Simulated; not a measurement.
**Defect calculation: H interstitial in wurtzite BeO**

Method: PBE, PAW (plane waves to 420 eV). A 3×2×2 supercell of 96 sites was used; the energies come from a 2×2×2 shifted sampling of its zone. Site at the start: void with 3Be1O nearest. Charged cells carry a point-charge image correction with potential alignment at far atoms. Dielectric constants: PBE linear response of the host. These values are not converged in cell size to better than tenths of an eV.  Spin–orbit coupling is left out. Each state is the lowest found from its start.

The name describes the start; the neighbours show where the added atom ended.

```csv
charge,moment (μB),largest move off a lattice site (Å),neighbours of the added atom at the end (Å),image correction with alignment (eV)
+1,not spin-polarised,0.62,"O 0.98, Be 1.69, O 1.84, Be 1.99, Be 2.00, Be 2.14",0.33
0,1.0,0.52,"O 1.26, Be 1.37",0.00
−1,not spin-polarised,0.22,"Be 1.44, Be 1.44, Be 1.44",0.26
```

Not the lowest form: the same atoms on another site or from another start ended lower, by 0.76 eV at charge 0. The levels below are those of this configuration alone.

Transition levels above the valence-band maximum: ε(+1/0) = 5.13 eV; ε(0/−1) = 2.82 eV.

Flagged in the runs: a host whose relaxation on this sampling wasn't shown to rest.
